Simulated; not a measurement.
Space group Fm-3m (No. 225); a = b = c = 5.0262 Å, α = β = γ = 90.00°

```
atom  site  symmetry       x       y       z
----  ----  --------  ------  ------  ------
Zr      4a      m-3m  0.0000  0.0000  0.0000
O       8c      -43m  0.2500  0.2500  0.2500
```
(The calculation used a cell of 3 atoms; values per cell refer to that cell.)

Another polymorph of this substance is known too; which is more stable was not tested here.

**Question.** This cell was relaxed within its symmetry with LDA. Can a quasi-harmonic thermal-expansion study be run on it?

**Answer.** No: one of the study's cells has modes far below zero and is most likely at no minimum at this level, though too few k-points were not ruled out (phonon / k mesh 6×6×6 / 12×12×12). The program stopped with this message:

```
vibrations stand at or below zero in cell 4 (0.069 modes a cell, the lowest at -191.9 cm⁻¹): the crystal is at no minimum there, or its k-points are too few: type the crystal that it becomes, another pressure, or a denser kpoints.mp_grid, in a new run
```

Keys are those of the program.
